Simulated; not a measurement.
Starting geometry of a relaxation of a model of amorphous Si$_{12}$Te$_{48}$, as a machine-learned potential (CHGNet) left it. It is a model cell: composition and starting density were chosen by hand, and all elements were melted together.

```
CELL_PARAMETERS angstrom
     12.66730     0.00000     0.00000
      0.00000    12.66730     0.00000
      0.00000     0.00000    12.66730
ATOMIC_POSITIONS crystal
  Si 0.61948 0.92540 0.33430
  Si 0.84217 0.55647 0.83266
  Si 0.03175 0.64467 0.22672
  Si 0.21084 0.13729 0.79161
  Si 0.38622 0.37386 0.06659
  Si 0.48750 0.48209 0.60292
  Si 0.38732 0.02489 0.56998
  Si 0.99980 0.04330 0.21278
  Si 0.10830 0.61022 0.51590
  Si 0.71356 0.14604 0.69290
  Si 0.78402 0.06810 0.53720
  Si 0.32676 0.69034 0.06811
  Te 0.14101 0.32238 0.83161
  Te 0.74221 0.17008 0.36910
  Te 0.52387 0.17815 0.61177
  Te 0.58970 0.34598 0.33624
  Te 0.72167 0.11359 0.03416
  Te 0.45443 0.54704 0.14897
  Te 0.97016 0.99129 0.55408
  Te 0.81628 0.80220 0.05843
  Te 0.39943 0.37198 0.44957
  Te 0.68531 0.65763 0.91108
  Te 0.16152 0.49244 0.24951
  Te 0.75816 0.50862 0.34309
  Te 0.82443 0.54448 0.63191
  Te 0.43261 0.99580 0.37270
  Te 0.32868 0.44922 0.72941
  Te 0.92222 0.34358 0.36221
  Te 0.03296 0.43052 0.55937
  Te 0.91812 0.18385 0.66111
  Te 0.84931 0.36323 0.89178
  Te 0.08704 0.18407 0.32785
  Te 0.31724 0.62984 0.87948
  Te 0.70887 0.99717 0.83179
  Te 0.39605 0.13068 0.87594
  Te 0.49281 0.35052 0.89774
  Te 0.55688 0.65306 0.71060
  Te 0.70451 0.33282 0.05436
  Te 0.97761 0.71912 0.40661
  Te 0.90045 0.88915 0.76049
  Te 0.02492 0.61202 0.88913
  Te 0.18494 0.36769 0.05320
  Te 0.42149 0.20893 0.17855
  Te 0.22817 0.14979 0.59009
  Te 0.57529 0.76072 0.22590
  Te 0.43405 0.90467 0.72705
  Te 0.85385 0.59158 0.14874
  Te 0.66144 0.37187 0.63276
  Te 0.68734 0.88837 0.52095
  Te 0.13860 0.77586 0.11046
  Te 0.09307 0.98583 0.85641
  Te 0.26226 0.85778 0.59446
  Te 0.83670 0.92469 0.24935
  Te 0.16369 0.94309 0.27706
  Te 0.97445 0.10470 0.02614
  Te 0.49617 0.65621 0.49491
  Te 0.30869 0.04972 0.07443
  Te 0.27686 0.63013 0.40351
  Te 0.11234 0.70442 0.69531
  Te 0.45325 0.85103 0.06055
```

These are PBE, scalar-relativistic without spin-orbit coupling, PAW (unnamed code default set, large-core Te) (plane waves to 420 eV) values and carry that method's errors. Sampling: one k-point at (1/4, 1/4, 1/4); Fermi-Dirac width 0.05 eV; no spin polarisation. The cell may change its shape at fixed volume.

Neighbours within Si-Si 2.54 Å, Si-Te 2.86 Å, Te-Te 3.22 Å count as bonded.

What does the relaxation do?

The energy falls by 145 meV/atom in 34 steps, and the largest force component goes from 0.97 to 0.029 eV/Å. The run converged. Stress components of up to 1.1 GPa stay. Mean coordination at one set of cut-offs (metal atoms count anions alone where O, N, F or Cl are present): Si 4.17 to 4.00, Te 2.67 to 2.46.

Which 12 atoms move most, and how (Å, apart from the cell's own change and a common shift)?


```csv
atom,dx,dy,dz
Te20,1.25,-0.21,-0.60
Te22,-0.04,-0.91,0.96
Te56,-0.42,0.06,1.23
Te25,-0.70,0.94,0.39
Te38,-0.79,-0.52,-0.52
Te37,0.08,0.18,1.06
Te28,0.08,0.01,1.05
Te14,-0.06,-0.96,-0.34
Te52,-0.28,-0.03,-0.90
Te34,-0.47,-0.75,-0.28
Te33,0.28,0.87,0.04
Te51,0.87,-0.03,0.16
```
